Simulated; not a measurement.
```
CELL_PARAMETERS angstrom
      3.83560     3.83650     4.41592
     -3.83560     3.83650    -4.41592
     -3.87205     3.83650     4.44668
ATOMIC_POSITIONS crystal
  Ti 0.47495 0.47137 0.55369
  Al 0.51132 0.94393 0.04475
  Al 0.01132 0.44393 0.04475
  Ti 0.97495 0.97137 0.55369
  Ba 0.99583 0.47676 0.52741
  Bi 0.00744 0.90426 0.08830
  Bi 0.50744 0.40426 0.08830
  Ba 0.49583 0.97676 0.52741
  O  0.24043 0.50603 0.75354
  O  0.26475 0.00069 0.23457
  O  0.76475 0.50069 0.23457
  O  0.74043 0.00603 0.75354
  O  0.26854 0.25234 0.47911
  O  0.23926 0.74304 0.01770
  O  0.73926 0.24304 0.01770
  O  0.76854 0.75234 0.47911
  O  0.48502 0.27080 0.74418
  O  0.51248 0.74058 0.24695
  O  0.01248 0.24058 0.24695
  O  0.98502 0.77080 0.74418
```

Values marked by level come from PBE (plane waves to 420 eV, PAW); PBE with spin-orbit coupling (plane waves to 420 eV, PAW); HSE06 (plane waves to 420 eV, PAW). Geometries and values that name no level are of the first. Values not marked SOC have no spin–orbit coupling; the runs are not spin-polarised. Its k-point mesh 4×4×4, Fermi–Dirac width 0.01 eV. HSE06 ran on meshes of its own (3×3×3); its edges and gaps are taken over the mesh and over extra points off it, mostly where PBE has its edges.

### Question
Give the composition and order of this alloy cell, and its volume, bond lengths and gap.

### Answer
A 20-atom cell of (Ba,Bi)(Ti,Al)O3 started in the tetragonal polar perovskite structure, site fractions Ba 0.500, Bi 0.500, Ti 0.500, Al 0.500, short-range order 0.00 in the first shell of the mixed sites but −1.00 in the second (0 is random, a negative value favours unlike neighbours), so this small cell is ordered rather than random, space group Pm at the end.
- volume per atom = 13.10 Å³
- Ba–O bonds = 2.891 Å on average, from 2.740 to 3.098 (24)
- O–Ti bonds = 2.033 Å on average, from 1.779 to 2.406 (12)
- Al–O bonds = 1.913 Å on average, from 1.802 to 1.974 (10)
- Ba–Ti distances (neighbouring cations, not bonds) = 3.501 Å on average, from 3.443 to 3.559 (8)
- check of the structure type = not passed: over a tenth of the atoms count other neighbours than the ideal type within 1.2 times their shortest bond (scaled by covalent radii), so no mixing enthalpy is given
- PBE gap over the mesh and listed points off it = 2.97 eV
- HSE06 gap (3×3×3 mesh) = 4.41 eV
- PBE+SOC gap over the mesh and listed points off it = 2.85 eV
